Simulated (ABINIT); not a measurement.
**A self-consistent single point of YAl₃Ag (Imm2, 5 atoms in the cell) with ABINIT**

Method of the run: LDA (PW92), norm-conserving pseudopotentials (PseudoDojo nc-sr-04 LDA standard) (plane waves; ABINIT 10.0.3).

This input was run:

```
# YAl3Ag, PseudoDojo nc-sr-04 LDA standard
pp_dirpath "./"
pseudos "Y.upf, Al.upf, Ag.upf"
acell 3*1.0 Angstrom
rprim
        -2.1098980000    2.1188900000    5.7084470000
         2.1098980000   -2.1188900000    5.7084470000
         2.1098980000    2.1188900000   -5.7084470000
natom 5
ntypat 3
znucl 39 13 47
typat 1 2 2 2 3
xred
         0.0001400000    0.0001400000    0.0000000000
         0.2498500000    0.7498500000    0.5000000000
         0.6096600000    0.6096600000    0.0000000000
         0.3901400000    0.3901400000    0.0000000000
         0.7502000000    0.2502000000    0.5000000000
ecut 86 Ry
ixc 7
occopt 3
tsmear 0.00183747
nband 27
kptopt 1
ngkpt 7 7 7
nshiftk 1
shiftk 0 0 0
nstep 60
tolvrs 1.0e-10
prtwf 0
prtden 0
prtvol 1
enunit 1
```

Output, abridged:

```
 Symmetries : space group Im m 2 (# 44); Bravais oI (body-center ortho.)

 -outvars: echo values of preprocessed input variables --------
            acell      1.8897261329E+00  1.8897261329E+00  1.8897261329E+00 Bohr
             ecut      4.30000000E+01 Hartree
           enunit           1
              ixc           7
         kptrlatt        7    0    0      0    7    0      0    0    7
          kptrlen      5.58198114E+01
            natom           5
            nband          27
            ngfft          72      72      72
             nkpt          64
            nstep          60
             nsym           4
           ntypat           3
           occopt           3
            rprim     -2.1098980000E+00  2.1188900000E+00  5.7084470000E+00
                       2.1098980000E+00 -2.1188900000E+00  5.7084470000E+00
                       2.1098980000E+00  2.1188900000E+00 -5.7084470000E+00
          spgroup          44
           tolvrs      1.00000000E-10
           tsmear      1.83747000E-03 Hartree
            typat      1  2  2  2  3
             xred      1.4000000000E-04  1.4000000000E-04  0.0000000000E+00
                       2.4985000000E-01  7.4985000000E-01  5.0000000000E-01
                       6.0966000000E-01  6.0966000000E-01  0.0000000000E+00
                       3.9014000000E-01  3.9014000000E-01  0.0000000000E+00
                       7.5020000000E-01  2.5020000000E-01  5.0000000000E-01
            znucl       39.00000   13.00000   47.00000

== DATASET  1 ==================================================================

 Exchange-correlation functional for the present dataset will be:
  LDA: Perdew-Wang 92 LSD fit to Ceperley-Alder data - ixc=7
 Citation for XC functional:
  J.P.Perdew and Y.Wang, PRB 45, 13244 (1992)

 Real(R)+Recip(G) space primitive vectors, cartesian coordinates (Bohr,Bohr^-1):
 R(1)= -3.9871294  4.0041218 10.7874015  G(1)=  0.0000000  0.1248713  0.0463504
 R(2)=  3.9871294 -4.0041218 10.7874015  G(2)=  0.1254035  0.0000000  0.0463504
 R(3)=  3.9871294  4.0041218-10.7874015  G(3)=  0.1254035  0.1248713  0.0000000
 Unit cell volume ucvol=  6.8888138E+02 bohr^3
 Angles (23,13,12)=  1.41776666E+02  1.41607398E+02  5.52930932E+01 degrees

 getcut: wavevector=  0.0000  0.0000  0.0000  ngfft=  72  72  72
         ecut(hartree)=     43.000   => boxcut(ratio)=   2.00321

12 -1012 2 -1 1724                            pspcod,pspxc,lmax,lloc,mmax
     nproj     2     2     2

12 -1012 2 -1 1854                            pspcod,pspxc,lmax,lloc,mmax
     nproj     2     2     2

12 -1012 2 -1 1484                            pspcod,pspxc,lmax,lloc,mmax
     nproj     2     2     2

   1.87070604E+03                                ecore*ucvol(ha*bohr**3)

 newkpt: prtvol=0 or 1, do not print more k-points.
_setup2: Arith. and geom. avg. npw (full set) are    9277.886    9277.879

--- !BeginCycle
solver: {iscf: 7, nstep: 60, nline: 4, wfoptalg: 0, }
tolerances: {tolvrs: 1.00E-10, }
...

     iter   Etot(hartree)      deltaE(h)  residm     vres2
 ETOT  1  -201.12042928042    -2.011E+02 1.707E-01 2.439E+04
 ETOT  2  -201.19282915067    -7.240E-02 3.819E-02 3.864E+04
 ETOT  3  -202.77164571336    -1.579E+00 1.646E-02 5.804E+03
 ETOT  4  -202.91679902979    -1.452E-01 2.442E-02 1.973E+03
 ETOT  5  -202.99909433282    -8.230E-02 1.010E-02 1.643E+01
 ETOT  6  -202.99956247459    -4.681E-04 4.382E-03 3.761E+00
   [... 2 lines left out ...]
 ETOT  9  -202.99973801922    -4.955E-07 2.733E-03 1.295E-03
 ETOT 10  -202.99973807929    -6.007E-08 1.174E-03 3.206E-06
 ETOT 11  -202.99973807945    -1.645E-10 1.426E-03 1.301E-08
 ETOT 12  -202.99973807946    -3.666E-12 3.587E-04 2.563E-08
 ETOT 13  -202.99973807944     1.381E-11 3.540E-04 9.207E-12

 At SCF step   13       vres2   =  9.21E-12 < tolvrs=  1.00E-10 =>converged.

 Cartesian components of stress tensor (hartree/bohr^3)
  sigma(1 1)=  2.38568991E-04  sigma(3 2)=  0.00000000E+00
  sigma(2 2)=  2.51892562E-04  sigma(3 1)=  0.00000000E+00
  sigma(3 3)=  2.43498067E-04  sigma(2 1)=  0.00000000E+00

 ----iterations are completed or convergence reached----

 reduced coordinates (array xred) for    5 atoms
       0.000140000000      0.000140000000      0.000000000000
       0.249850000000      0.749850000000      0.500000000000
       0.609660000000      0.609660000000      0.000000000000
       0.390140000000      0.390140000000      0.000000000000
       0.750200000000      0.250200000000      0.500000000000
 cartesian forces (eV/Angstrom) at end:
    1      0.00000000000000    -0.00000000000000    -0.00333933193504
    2     -0.00000000000000    -0.00000000000000    -0.01586629816175
    3     -0.00000000000000     0.00000000000000     0.16445268334730
    4     -0.00000000000000    -0.00000000000000    -0.14949693269980
    5     -0.00000000000000    -0.00000000000000     0.00424987944930
 frms,max,avg= 5.7547065E-02 1.6445268E-01   0.000E+00  0.000E+00  1.705E-07 e/A
 length scales=  1.889726132886  1.889726132886  1.889726132886 bohr
              =  1.000000000000  1.000000000000  1.000000000000 angstroms
 Fermi (or HOMO) energy (eV) =   7.51717   Average Vxc (eV)= -10.32416
 Eigenvalues (   eV  ) for nkpt=  64  k points:
 kpt#   1, nband= 27, wtk=  0.00292, kpt=  0.0000  0.0000  0.0000 (reduced coord)
 -85.16814  -48.70113  -48.70097  -48.68906  -35.32037  -15.38634  -15.28463  -15.28148
  -1.54360    1.49371    1.67464    2.14498    2.14579    2.30594    3.54476    3.77352
   6.27370    6.32198    7.02488    8.59828    8.89326    8.93398    9.74657   10.40297
  10.51032   11.06106   11.08037
 prteigrs : prtvol=0 or 1, do not print more k-points.

--- !EnergyTerms
comment             : Components of total free energy in Hartree
kinetic             :  6.65795210967604E+01
hartree             :  6.76809175945757E+01
xc                  : -3.42059607715151E+01
Ewald energy        : -1.13140689943938E+02
psp_core            :  2.71557064455909E+00
local_psp           : -1.95918373550153E+02
non_local_psp       :  3.28961590405810E+00
internal            : -2.02999399025653E+02
'-kT*entropy'       : -3.39053791844739E-04
total_energy        : -2.02999738079445E+02
total_energy_eV     : -5.52390379635923E+03
band_energy         : -2.02414537471322E+01
...

-Cartesian components of stress tensor (GPa)         [Pressure= -7.1979E+00 GPa]
- sigma(1 1)=  7.01894087E+00  sigma(3 2)=  0.00000000E+00
- sigma(2 2)=  7.41093378E+00  sigma(3 1)=  0.00000000E+00
- sigma(3 3)=  7.16395927E+00  sigma(2 1)=  0.00000000E+00

 Calculation completed.
```

The run converged in 13 iterations.

The starting cell comes from a database of computed structures (which also holds hypothetical and non-ambient phases and stackings), without a prior relaxation at this level. Its lattice was rescaled by a random factor within 2.5 % of one. With a pressure of about -7 GPa the cell is away from its equilibrium volume at this level.

Cost on one core of a shared machine: roughly 10 min.
